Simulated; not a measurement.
Base system: GeS in the GeS type structure (space group Pnma, No. 62; a = 10.661 Å, b = 3.681 Å, c = 4.356 Å; layered, stacked along the Cartesian x axis).

The values are results of PBE-D3(BJ) (PAW, scalar-relativistic without spin-orbit coupling), not measurements.

Before the change:

| Quantity | Value |
|---|---|
| Shortest interatomic distance | 2.462 Å |
| Density | 4.07 g/cm³ |
| Band gap | 1.24 eV |

One thing is altered: the layers are restacked (two layers a cell, second turned by 180° and not shifted, start Pnnm; a/√3 is a third of the long diagonal of a hexagonal layer's cell, and shifts in brackets are in units of the in-plane vectors) and relaxed.

Starting cell:

```yaml
crystal:
  lattice:
    - [-3.68123, 0.00000, 0.00000]
    - [0.00000, -4.35573, 0.00000]
    - [0.00000, 0.00000, 10.66092]
  atoms:
    - { symbol: Ge, position: [0.25000, 0.13494, 0.00000] }
    - { symbol: S, position: [0.75000, 0.50498, 0.02612] }
    - { symbol: S, position: [0.25000, 0.00498, 0.22477] }
    - { symbol: Ge, position: [0.75000, 0.63494, 0.25089] }
    - { symbol: Ge, position: [0.75000, 0.86506, 0.50000] }
    - { symbol: S, position: [0.25000, 0.49502, 0.52612] }
    - { symbol: S, position: [0.75000, 0.99502, 0.72477] }
    - { symbol: Ge, position: [0.25000, 0.36506, 0.75089] }
```

What does the calculation give for the gap character after the change?

The gap character (in this cell's own zone, which can be folded) comes out as indirect, Γ–X (67 % along) → Γ.

How does this affect the shortest interatomic distance?

The shortest interatomic distance drops by 0.042 Å, from 2.462 Å to 2.420 Å.

Estimate the effect on the density.

The density shrinks by 0.065 g/cm³ (4.07 g/cm³ → 4.00 g/cm³).

Estimate the effect on the band gap.

The band gap falls by 0.62 eV to 0.62 eV.

No phonon test of stability was made. The program warned that a D3 coordination switch lies within reach, so dispersion energies are less smooth here. k-point labels follow each cell's own Brillouin zone.
